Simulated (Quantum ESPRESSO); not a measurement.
A user runs Quantum ESPRESSO on CdAsP (I2_12_12_1, 6 atoms in the cell) and asks whether the run is sound. The aim is a self-consistent single point with DFT, PBEsol, plane waves, GBRV 1.5 ultrasoft (PBESOL) pseudopotentials.

Cell that was meant: a = 6.1111 Å, b = 6.1111 Å, c = 6.1111 Å, α = 135.36°, β = 99.90°, γ = 96.70°.

Part of the input:

```fortran
   ecutrho = 200,
   occupations = 'smearing',
   smearing = 'gaussian',
   degauss = 0.05,
/
&ELECTRONS
   conv_thr = 1.0d-9,
```

The program printed (abridged):

```
     Message from routine setup:
     using ibrav=0 with symmetry is DISCOURAGED, use correct ibrav instead
     G-vector sticks info
   [... lines left out ...]
        k(    2) = (   0.2632979   0.1554073   0.0000000), wk =   0.0640000
        k(    3) = (   0.5265957   0.3108147   0.0000000), wk =   0.0640000
   [... 24 lines left out ...]

     Dense  grid:    47721 G-vectors     FFT dimensions: (  54,  54,  54)

     Smooth grid:    34243 G-vectors     FFT dimensions: (  48,  48,  48)

     Initial potential from superposition of free atoms

     starting charge      42.9992, renormalised to      44.0000

     negative rho (up, down):  4.368E-02 0.000E+00
     Self-consistent Calculation

     iteration #  1     ecut=    40.00 Ry     beta= 0.70

     Threshold (ethr) on eigenvalues was too large:
     Diagonalizing with lowered threshold

     negative rho (up, down):  4.226E-02 0.000E+00

     total energy              =    -339.85674242 Ry
     estimated scf accuracy    <       0.14051727 Ry

     iteration #  2     ecut=    40.00 Ry     beta= 0.70

     negative rho (up, down):  4.325E-02 0.000E+00

     total energy              =    -339.89553446 Ry
     estimated scf accuracy    <       0.07270274 Ry

     iteration #  3     ecut=    40.00 Ry     beta= 0.70

     negative rho (up, down):  4.347E-02 0.000E+00

     total energy              =    -339.91038067 Ry
     estimated scf accuracy    <       0.00181090 Ry

   [... 5 blocks of this kind left out ...]

     iteration #  9     ecut=    40.00 Ry     beta= 0.70

     negative rho (up, down):  4.354E-02 0.000E+00

     total energy              =    -339.91109201 Ry
     estimated scf accuracy    <          4.2E-09 Ry

     iteration # 10     ecut=    40.00 Ry     beta= 0.70

     negative rho (up, down):  4.354E-02 0.000E+00
     End of self-consistent calculation

     the Fermi energy is     6.4003 ev

!    total energy              =    -339.91109202 Ry
     estimated scf accuracy    <          6.5E-10 Ry
     smearing contrib. (-TS)   =      -0.00821380 Ry
     internal energy E=F+TS    =    -339.90287823 Ry

     convergence has been achieved in  10 iterations

     negative rho (up, down):  4.354E-02 0.000E+00

     Forces acting on atoms (cartesian axes, Ry/au):

     atom    1 type  1   force =     0.00069437    0.00000000    0.00000000
     atom    2 type  1   force =    -0.00069437    0.00000000    0.00000000
     atom    3 type  2   force =     0.00000000    0.00000000    0.00271131
     atom    4 type  2   force =     0.00000000    0.00000000   -0.00271131
   [... lines left out ...]
     Total force =     0.004690     Total SCF correction =     0.000032
   [... lines left out ...]

     negative rho (up, down):  4.354E-02 0.000E+00
          total   stress  (Ry/bohr**3)                   (kbar)     P=      -27.18
  -0.00018964  -0.00000000  -0.00000000          -27.90       -0.00       -0.00
  -0.00000000  -0.00019060   0.00000000           -0.00      -28.04        0.00
   0.00000000   0.00000000  -0.00017401            0.00        0.00      -25.60

   JOB DONE.
```

Problem. Can these results be used? Check the input.

Solution. The run is not sound. The fault is an energy in the wrong unit. A bare number is read in the key's own unit, and eV, Ry (13.6 eV) and Ha (27.2 eV) lie far apart, so the setting ends up far from the one that was meant. To fix it, convert the value to the unit that the key expects. The run converged in 10 iterations without an error; against the sound input the free energy falls by 4.8 meV/atom, the pressure goes from -2.88 to -2.72 GPa, the largest force goes from 0.061 to 0.070 eV/Å and no clean gap remains on the mesh (levels overlap or are partly filled), against 0.48 eV before.

The sound input it was made from differs as follows (other fixes are possible):
```diff
-   degauss = 0.05,
+   degauss = 0.0036749,
```

With that input, the run converged in 10 iterations: free energy E − TS -4624.6975 eV; top of the valence band (on the code's own zero) 5.90 eV; gap on the k-point mesh 0.48 eV; pressure -2.88 GPa; largest force (vector length) 0.061 eV/Å (DFT, PBEsol, plane waves, GBRV 1.5 ultrasoft (PBESOL) pseudopotentials).

On the sound input: the starting cell comes from a database of computed structures (which also holds hypothetical and non-ambient phases and stackings), without a prior relaxation at this level.
